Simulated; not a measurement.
We look at the energy of the reaction as written. Reaction: 12 C (graphite) + 3 N2 (gas) → cell A. The sign is products less reactants.

Cell A: a layer of C (graphite, P6₃/mmc), 18 atoms, hexagonal cell of 8.54 Å (63.1 Å²), symmetry P6/mmm within 0.02 Å, 0.0 Å thick under 16 Å of vacuum, in-plane vectors held at the crystal's; planes from bottom to top: C12N6, all atoms in one plane; C missing from the crystal's sites, which leaves a pore lined by the N atoms; added, foreign or displaced atoms, within the planes: six times N bound to 2 C at 1.35 Å; spin state with PBE: run without spin, k-point mesh 4×4×1.
```xyz
18
Lattice="8.5389 0.0000 0.0000 -4.2694 7.3949 0.0000 0.0000 0.0000 16.0000" Properties=species:S:1:pos:R:3 pbc="T T T"
C      1.4805     4.9100     8.0000
C      3.5119     3.7371     8.0000
C      0.7575     3.6578     8.0000
C      2.7890     2.4849     8.0000
C     -0.7575     3.6578     8.0000
C      5.7499     2.4849     8.0000
C     -1.4805     4.9100     8.0000
C      5.0270     3.7371     8.0000
C     -0.7229     6.2220     8.0000
C      3.5465     1.1729     8.0000
C      0.7229     6.2220     8.0000
C      4.9924     1.1729     8.0000
N      2.8296     4.9011     8.0000
N      1.4398     2.4938     8.0000
N      7.0991     2.4938     8.0000
N     -2.8296     4.9011     8.0000
N      2.8796     0.0000     8.0000
N      5.6593     0.0000     8.0000
```

Reference: C (graphite, P6₃/mmc), 48 atoms in the cell, the relaxed perfect crystal repeated, atoms not moved again, k-point mesh 4×4×4 on the run's own vectors.

Reference: an isolated N2 molecule (singlet) in a box of 11 × 11 × 13 Å.

All numbers come from an electronic-structure code, plane waves with PAW, its PAW set soft_1, cutoff 420 eV, 500 eV for r2SCAN. The structures are at rest with PBE+D3(BJ), within the held lattices; other levels are single points on them. HSE06 runs on coarser k-point meshes, mended by the PBE difference between the two meshes. Some cells are metallic or hold partly filled levels, where a hybrid on a coarse mesh is less sure. Neutral cells; Fermi-Dirac smearing of at most 0.05 eV in the solids, energies taken to zero width. The lattices are those relaxed with PBE+D3(BJ), so at other levels the solids can be strained, which adds to the spread. A dispersion term (D3(BJ), or D4 for r2SCAN) was computed beside these levels and is taken off wherever the name lacks it. Space groups of crystals are read within 0.01 Å. Nuclei at rest; no vibrational terms. The structures are the rest points that the relaxations reached, not proven lowest. Values are for these cell sizes. Cell A has symmetry P6/mmm within 0.02 Å and got no random move, so less symmetric positions, which may lie lower, weren't tried.

Q: What value does PBE give?

A: 4.84 eV, for 12 C (graphite) + 3 N2 (gas) → cell A.

Q: List the value at the remaining levels and say how far they part.

A: 
```json
[
 {"Functional": "PBE+D3(BJ)", "value (eV)": "5.54", "less PBE": "0.70"},
 {"Functional": "r2SCAN", "value (eV)": "5.51", "less PBE": "0.67"},
 {"Functional": "r2SCAN+D4", "value (eV)": "5.96", "less PBE": "1.12"},
 {"Functional": "HSE06", "value (eV)": "5.39", "less PBE": "0.55"}
]
```

The levels shown span 1.12 eV, from PBE (4.84) to r2SCAN+D4 (5.96).
